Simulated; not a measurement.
A calculation on AlB2-type AlB2 returned lattice constant a 2.984 Å, lattice parameter c 3.265 Å, cohesive energy 5.30 eV/atom.

For reference: lattice constant a 3.006 Å (measured, 300 K, not corrected to a static lattice, Al-deficient sample, Al0.89B2; as tabulated in Loa et al. (2002), arXiv:cond-mat/0206051); lattice parameter c 3.255 Å (measured, 300 K, not corrected to a static lattice, Al-deficient sample, Al0.89B2; as tabulated in Loa et al. (2002), arXiv:cond-mat/0206051).

### Question
Which level of theory produced these numbers?
A. revPBE
B. PBE0-D3(BJ)
C. r²SCAN0
D. BLYP

### Answer
C, r²SCAN0

The others give: BLYP 3.019 Å, 3.339 Å, 4.45 eV/atom; PBE0-D3(BJ) 2.965 Å, 3.226 Å, 5.65 eV/atom; revPBE 3.020 Å, 3.311 Å, 5.02 eV/atom.

Unless a cell is named, each level is at its own relaxed cell (BLYP 8.79, PBE0-D3(BJ) 8.19, r²SCAN0 8.39, revPBE 8.72 Å³/atom).

The program's density-functional and Hartree–Fock values are scalar-relativistic unless marked +SOC, with PAW data made under PBE.
